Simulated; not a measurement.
Take Ge in the diamond structure (space group Fd-3m, No. 227; a = 5.7001 Å) as the base.

It is then changed as follows: cell and atoms relaxed at P = 10 GPa.

Levels (PAW): PBE-D3(BJ) (420 eV, spin-orbit coupling left out); HSE06 (420 eV, no SOC); PBE+SOC (420 eV, with spin-orbit coupling); HSE06+SOC (420 eV, with spin-orbit coupling).

At the geometry relaxed with PBE-D3(BJ), these levels gave the following band gaps, in shuffled order: (a) 0.91 eV, (b) 0.42 eV, (c) 0.80 eV, (d) 0.31 eV.

Task: Match each gap to its level.

Result: (a) HSE06; (b) PBE-D3(BJ); (c) HSE06+SOC; (d) PBE+SOC.

Some levels are single points on a geometry relaxed with another level. HSE06 was sampled on its mesh, a few special points and the semilocal edge points, so its gap is an upper bound. The spin-orbit shifts are approximate. Relaxations can't break the symmetry they start with, and stability was not tested. The base started in C2/m and relaxed to Fd-3m at this level.
